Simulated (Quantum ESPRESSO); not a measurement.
## Convergence test for Y (P6_3/mmc, 2 atoms in the cell)

```
CELL_PARAMETERS angstrom
      3.56681     0.00000     0.00000
     -1.78340     3.08894     0.00000
      0.00000     0.00000     5.75687
ATOMIC_POSITIONS crystal
  Y  0.33333 0.66667 0.25000
  Y  0.66667 0.33333 0.75000
```
Moments meant for the start (each program seeds them in its own way; μB, in the order of the atoms Y Y): 1.0 1.0.

Computed with LDA (PZ), GBRV 1.5 ultrasoft (LDA) pseudopotentials (plane waves; Quantum ESPRESSO).

The starting cell comes from a database of computed structures (which also holds hypothetical and non-ambient phases and stackings), without a prior relaxation at this level. Its lattice was rescaled by a random factor within 2.5 % of one. The starting moments vanished: the run ended non-magnetic.

Held fixed: occupations = smearing; smearing = gaussian; degauss = 0.0073499 Ry; nspin = 2; potentials = {Y: y_lda_v1.4.uspp.F.UPF}; K_POINTS = automatic 11 11 6 0 0 0; conv_thr = 1e-10 Ry; mixing_beta = 0.3. Moved along with it: ecutrho.

ΔF is the free energy per atom less that of the last row (80 Ry).

| ecutwfc | ΔF (meV/atom) | pressure (GPa) | plane waves | iterations |
|---|---|---|---|---|
| 16 Ry | 239.2 | -4.34 | 494 | 13 |
| 20 Ry | 135.0 | -3.98 | 656 | 13 |
| 24 Ry | 52.8 | -3.62 | 864 | 13 |
| 28 Ry | 17.8 | -2.81 | 1092 | 14 |
| 32 Ry | [?] | -2.50 | 1326 | 14 |
| 36 Ry | 10.3 | -2.54 | 1578 | 14 |
| 40 Ry | 7.3 | -2.58 | 1848 | 12 |
| 46 Ry | [?] | -2.52 | 2297 | 12 |
| 52 Ry | 3.5 | -2.51 | 2736 | 14 |
| 60 Ry | 1.87 | -2.54 | 3393 | 13 |
| 70 Ry | 0.20 | -2.50 | 4265 | 12 |
| 80 Ry | 0.00 | -2.50 | 5215 | 12 |

### Question
Complete the blanks.

### Answer

- 32 Ry, ΔF (meV/atom): 11.8
- 46 Ry, ΔF (meV/atom): 4.2
